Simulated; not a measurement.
3 layers of InTe, started at parallel, no shift (facing Te atop Te, which symmetry holds and which is mostly a maximum against sliding; InTe a predicted or substrate-bound sheet, here free)

All values below come from PBE+D3(BJ) (plane waves to 420 eV, PAW). Scalar-relativistic, without spin–orbit coupling; with elements this heavy it can move edges by tenths of an eV. Its k-point mesh 9×9×1, Fermi–Dirac width 0.01 eV. A dipole correction is on.

- gap between facing atomic planes = 4.03, 4.03 Å
- step of the vacuum level across the stack (top less bottom) = 0.00 eV
- PBE gap over the mesh and listed points off it = 1.02 eV, indirect (lowest direct gap 1.04 eV)
- valence and conduction edges under the vacuum level of the lower face = 5.06 and 4.04 eV

```xyz
12
Lattice="4.3124 0.0000 0.0000 -2.1562 3.7346 0.0000 0.0000 0.0000 40.9400" Properties=species:S:1:pos:R:3 pbc="T T T"
Te     2.1562     1.2449     8.0380
In     0.0000     2.4897     9.4435
In     0.0000     2.4897    12.2328
Te     2.1562     1.2449    13.6394
Te     2.1562     1.2449    17.6693
In     0.0000     2.4897    19.0752
In     0.0000     2.4897    21.8647
Te     2.1562     1.2449    23.2707
Te     2.1562     1.2449    27.3006
In     0.0000     2.4897    28.7072
In     0.0000     2.4897    31.4966
Te     2.1562     1.2449    32.9020
```
